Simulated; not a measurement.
Output of an unnamed-code run (abridged):

```
WARN the atoms were moved onto the symmetric positions of the space group found under crystal.symmetry.tolerance 1.0e-5 (fractional …
WARN dft: RAYON_NUM_THREADS=1 ignored (pool sized by the plan → 1); use --threads N
Pseudopotentials: kind: paw
Pseudopotential: Fe, paw, valence charge 16
Pseudopotential: Ge, paw, valence charge 14
Crystal: 3 atoms, lattice volume = 39.788 Å³
Basis set: ecut = 420.4159175005146 eV, 771 PW (Γ), exchange–correlation on 60×60×36 points (8 copies of the dense FFT grid, shifted against one another)
Bands: 33, of which v1, the nominal top of the filled ones, is band 23 counted from 1 (22 counted from 0)
Symmetry: 12 space group operations
Space group: P6mm (ITA 183), of the structure as read, at distance tolerance 3.4e-5 Å
Magnetic group: BNS 183.185 (UNI 1415), of the structure as read, at distance tolerance 3.4e-5 Å
k-points: 84 of 972 (time reversal used)
PAW frozen core: Fe, regenerated for the run's functional, and the local potential with it
PAW frozen core: Ge, regenerated for the run's functional, and the local potential with it
Initial density: superposition of atomic densities (chi_scale 0.1, normalization cell)
Starting moments: Σ|m| = 8 μB on 2 of 3 sites
Initial wavefunctions: pseudopotential atomic-orbital guess
Eigensolver: davidson
Functional: x = pbesol(κ = 0.804, μ = 0.12345679012345678), c = pbesol(β = 0.046)
iter 1 solved again at ethr=1.93e-3 eV; its pass at ethr=3.10e-3 eV (dr2=8.88e-1 eV) is discarded
SCF iter   1: F=—  HF=-13149.589341 eV  |F-HF|=—  |Δ(HF+E_count)|=         —  Δρ=1.12e-1 (↑1.12e-1 ↓7.72e-2)  dr2=8.89e-1  dr2_m=3.06e0  M=5.403 μB ∫|m|=5.478 μB  β_m=0.30  ethr=1.93e-3  ⟨swp⟩=1.1  Hψ=26124  notcnv=0
Mixer restart at iter 1: flushing history
all-band conjugate gradients solve this SCF's bands
preconditioner: auto → none
SCF iter   2: F=—  HF=-13149.449617 eV  |F-HF|=—  |Δ(HF+E_count)|=   1.40e-1  Δρ=6.65e-2 (↑6.65e-2 ↓6.61e-2)  dr2=3.78e-1  dr2_m=1.51e0  M=5.321 μB ∫|m|=5.409 μB  β_m=0.60  ethr=1.93e-3  ⟨swp⟩=2.0  Hψ=7031  notcnv=0  defer=2
SCF iter   3: F=—  HF=-13151.181479 eV  |F-HF|=—  |Δ(HF+E_count)|=    1.73e0  Δρ=7.06e-2 (↑7.06e-2 ↓2.06e-2)  dr2=2.57e0  dr2_m=2.59e-1  M=5.057 μB ∫|m|=5.132 μB  β_m=0.45  ethr=8.21e-4  ⟨swp⟩=3.6  Hψ=13363  notcnv=0  defer=153
SCF iter   4: F=—  HF=-13150.492512 eV  |F-HF|=—  |Δ(HF+E_count)|=   6.89e-1  Δρ=6.88e-3 (↑2.03e-3 ↓6.88e-3)  dr2=2.23e-2  dr2_m=4.74e-3  M=4.980 μB ∫|m|=5.100 μB  β_m=0.49  ethr=8.21e-4  ⟨swp⟩=3.0  Hψ=13131  notcnv=0  defer=284
SCF iter   5: F=—  HF=-13150.507567 eV  |F-HF|=—  |Δ(HF+E_count)|=   1.51e-2  Δρ=2.41e-3 (↑1.70e-3 ↓2.41e-3)  dr2=4.64e-3  dr2_m=2.85e-4  M=4.955 μB ∫|m|=5.075 μB  β_m=0.75  ethr=4.85e-5  ⟨swp⟩=2.1  Hψ=8363  notcnv=0  defer=292
SCF iter   6: F=—  HF=-13150.508150 eV  |F-HF|=—  |Δ(HF+E_count)|=   5.84e-4  Δρ=8.68e-4 (↑8.68e-4 ↓4.80e-4)  dr2=5.50e-4  dr2_m=1.58e-5  M=4.938 μB ∫|m|=5.056 μB  β_m=0.73  ethr=1.01e-5  ⟨swp⟩=2.0  Hψ=7675  notcnv=0  defer=293
SCF iter   7: F=—  HF=-13150.508136 eV  |F-HF|=—  |Δ(HF+E_count)|=   1.46e-5  Δρ=2.04e-4 (↑2.04e-4 ↓1.07e-4)  dr2=3.09e-5  dr2_m=1.55e-6  M=4.940 μB ∫|m|=5.058 μB  β_m=0.86  ethr=1.19e-6  ⟨swp⟩=2.0  Hψ=6672  notcnv=0  defer=293
SCF iter   8: F=—  HF=-13150.508141 eV  |F-HF|=—  |Δ(HF+E_count)|=   4.89e-6  Δρ=5.59e-5 (↑5.59e-5 ↓1.89e-5)  dr2=1.45e-6  dr2_m=1.65e-7  M=4.940 μB ∫|m|=5.058 μB  β_m=0.82  ethr=6.73e-8  ⟨swp⟩=2.0  Hψ=6561  notcnv=0  defer=293
SCF iter   9: F=—  HF=-13150.508141 eV  |F-HF|=—  |Δ(HF+E_count)|=   1.30e-7  Δρ=5.05e-6 (↑3.77e-6 ↓5.05e-6)  dr2=1.81e-8  dr2_m=2.64e-9  M=4.941 μB ∫|m|=5.058 μB  β_m=0.74  ethr=3.15e-9  ⟨swp⟩=2.5  Hψ=8876  notcnv=0  defer=293
SCF iter  10: F=-13150.508141 eV  HF=-13150.508141 eV  |F-HF|=3.82e-11  |Δ(HF+E_count)|=   5.18e-9  Δρ=1.13e-6 (↑1.13e-6 ↓9.84e-7)  dr2=4.74e-10  dr2_m=1.67e-10  M=4.941 μB ∫|m|=5.058 μB  ethr=3.93e-11  ⟨swp⟩=6.6  Hψ=20663  notcnv=0
SCF 1 converged in 10 iterations: F = -13150.508141 eV  dr2 = 4.74e-10
SCF converged after 10 iterations
Magnetization: 4.9406 μB (25.4703 up, 20.5297 down)
Absolute magnetization: 5.0520 μB (∫|ρ↑−ρ↓|, with the PAW one-centre terms)
Spin contamination: 0.0875 ħ² per cell (⟨S²⟩ above its minimum at these occupations)
Per-site moments (μB) at R_I (Å): [(2.4102617309810768, 0.9945722703506923), (2.4102617309810777, 0.9945722703506923), (-0.0024476538032691007, 1.0866689625000001)]
Free energy (F): -13150.508141 eV
Harris-Foulkes:  -13150.508141 eV  (|F-HF|=3.82e-11)
Internal energy: -13150.421250 eV  (E = F + TS)
E sigma→0 (E₀):  -13150.464695 eV
Entropy (-TS):   -0.086891 eV (-28.964 meV/atom)
Fermi energy:    16.390469 eV
--- Per-component energies (eV) ---
  E_band       = -544.110345
  E_kinetic    = 813.374196
  E_local      = -6419.889976  (includes V_loc(G=0)·N_el)
  E_nonlocal   = 868.498449
  E_hartree    = 2739.011661
  E_xc         = -307.811117
  E_vxc        = -365.805787  (∫ρ·V_xc dr)
  E_paw        = -4655.247979  (= ΣΔE_a)
  E_vpaw       = -918.313667  (= ΣTr[D̂ρ^β])
  E_aug_tail   = 0.002218  (compensation charges beyond the density's cutoff)
  E_ewald      = -6189.635042
  E_core_change = 1.276340  (= ΣΔE_core)
  E_smearing   = -0.086891  (= −TS)
  E_closure    = -0.000000  (closes the sum)
  Σ components = -13150.508141   (vs F -13150.508141, Δ=0.00e0)
--- Forces (eV/Å), atoms counted from 1 ---
  atom   1  Fe    -0.00000000    -0.00000000     0.02023413
  atom   2  Fe     0.00000000     0.00000000     0.02023413
  atom   3  Ge    -0.00000000    -0.00000000    -0.04046891
  max |Σ_I F_I| component: 6.59e-7 eV/Å
--- Stress (GPa, compression-positive) ---
       -9.207268       0.000000       0.000000
        0.000000      -9.207268       0.000000
        0.000000       0.000000      -7.972138
  P = ⅓ Tr σ = -8.7956 GPa (-87.956 kbar)
  The stress holds the Pulay correction. Without it, at fixed plane waves, as pw.x and ABINIT print it: P = -8.8643 GPa
--- Band table (eV; the first three rows and the last of 168) ---
  k-point 0 ↑: bands = ["-71.6688", "-71.6027", "-37.9345", "-37.8862", "-37.8851", "-37.8851", "-37.6528", "-37.6528", "-8.7807", "-8.5631", "-8.5631", "-8.5603", "-8.5603", "3.7550", "11.6783", "11.6783", "12.3842", "13.3802", "13.5648", [...]
  k-point 1 ↑: bands = ["-71.6678", "-71.6017", "-37.9443", "-37.8953", "-37.8840", "-37.8840", "-37.6520", "-37.6520", "-8.7626", "-8.5704", "-8.5704", "-8.5596", "-8.5596", "3.9072", "11.7619", "11.7619", "12.4686", "13.5003", "13.5003", [...]
  k-point 2 ↑: bands = ["-71.6651", "-71.5992", "-37.9711", "-37.9199", "-37.8811", "-37.8811", "-37.6498", "-37.6498", "-8.7132", "-8.5901", "-8.5901", "-8.5575", "-8.5575", "4.3623", "11.9995", "11.9995", "12.6536", "13.2729", "13.2729", [...]
  k-point 83 ↓: bands = ["-68.8536", "-68.8536", "-35.2754", "-35.2206", "-35.2206", "-35.1191", "-35.1191", "-34.9614", "-8.6629", "-8.6629", "-8.5413", "-8.5413", "-8.5041", "9.3517", "11.0122", "12.9361", "12.9361", "14.8964", "14.8964", [...]
```

The structure:

```
CELL_PARAMETERS angstrom
      4.17612     0.00000     0.00000
     -2.08806     3.61663     0.00000
      0.00000     0.00000     2.63435
ATOMIC_POSITIONS crystal
  Fe 0.66667 0.33333 0.50000
  Fe 0.33333 0.66667 0.50000
  Ge 0.00000 0.00000 0.01898
```
Moments meant for the start (each program seeds them in its own way; μB, in the order of the atoms Fe Fe Ge): 4.0 4.0 0.0.

Task: What input produced this log?

Result: Other spellings and defaults could give the same log, and not every line can be read from it. The input that was run (DFT, PBEsol, plane waves, default PAW files made with PBE):

Unnamed-code input:
```yaml
# Fe2Ge
crystal:
  lattice:
    - [4.176121, 0.000000, 0.000000]
    - [-2.088060, 3.616626, 0.000000]
    - [0.000000, 0.000000, 2.634349]
  atoms:
    - { symbol: Fe, position: [0.666667, 0.333333, 0.500000], spin: 4.0 }
    - { symbol: Fe, position: [0.333333, 0.666667, 0.500000], spin: 4.0 }
    - { symbol: Ge, position: [0.000000, 0.000000, 0.018980] }
basis:
  ecutwfc: 30.9 Ry
kpoints:
  mp_grid: { grid: [9, 9, 12] }
hamiltonian:
  xc: pbesol
  pseudopotentials: { kind: paw }
magnetization:
  spin_polarized: true
scf:
  occupations: { method: fermi_dirac, width: 0.0073 Ry }
output:
  forces: true
  eigenvalues: true
  stress: true
```

The starting cell comes from a database of computed structures (which also holds hypothetical and non-ambient phases and stackings), without a prior relaxation at this level. Its lattice was rescaled by up to half a per cent. One atom was moved a little off its site on purpose. The magnetic order is the one reached from the typed start; others were not searched systematically. With a pressure of about -9 GPa the cell is away from its equilibrium volume at this level. The unnamed code's pressure includes its estimate of the finite-basis (Pulay) stress.

The unnamed code is an electronic-structure program.
